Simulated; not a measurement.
# KF: response to strain

The parent structure is KF in the rock salt structure (space group Fm-3m, No. 225).

```yaml
crystal:
  lattice:
    - [0.00000, 2.71037, 2.71037]
    - [2.71037, 0.00000, 2.71037]
    - [2.71037, 2.71037, 0.00000]
  atoms:
    - { symbol: K, position: [0.00000, 0.00000, 0.00000] }
    - { symbol: F, position: [0.50000, 0.50000, 0.50000] }
```

Cartesian axes are those of the cell as printed.

Strains are applied to the cell along z, with the other cell strains held at zero (no lateral relaxation), and any free atomic positions relax.

Method: PBE, spin-orbit coupling left out.

Notes on the quantities. pressure: mean of the normal stresses, compression positive.

| case | shortest interatomic distance | electron mass | pressure |
|---|---|---|---|
| base | 2.710 Å | 0.55 mₑ (at Γ) | 0.0 kbar |
| uniaxial strain ε_zz = −3.00 % | 2.629 Å | 0.57 mₑ along z, 0.54 mₑ across (at Γ) | (withheld) |
| uniaxial strain ε_zz = −2.50 % | 2.643 Å | 0.57 mₑ along z, 0.54 mₑ across (at Γ) | 8.3 kbar |
| uniaxial strain ε_zz = −2.00 % | 2.656 Å | 0.55 mₑ (at Γ) | 6.5 kbar |
| uniaxial strain ε_zz = −1.50 % | 2.670 Å | 0.55 mₑ (at Γ) | (withheld) |
| uniaxial strain ε_zz = −1.00 % | 2.683 Å | 0.55 mₑ (at Γ) | 3.1 kbar |
| uniaxial strain ε_zz = −0.50 % | 2.697 Å | 0.55 mₑ (at Γ) | 1.5 kbar |
| uniaxial strain ε_zz = +0.50 % | 2.710 Å | 0.55 mₑ (at Γ) | -1.4 kbar |
| uniaxial strain ε_zz = +1.50 % | 2.710 Å | 0.55 mₑ (at Γ) | -4.0 kbar |
| uniaxial strain ε_zz = +3.00 % | 2.710 Å | – | -7.4 kbar |

### Question
Complete the table.

### Answer

- uniaxial strain ε_zz = −3.00 %, pressure: 10.3 kbar
- uniaxial strain ε_zz = −1.50 %, pressure: 4.7 kbar

The levels and masses belong to the bands next to the band gap. Masses are band curvatures over ±0.01 Å⁻¹ around the edge. Under strain the masses along z and across differ slightly even where a single value is given. Whether these cells are dynamically stable was not tested.
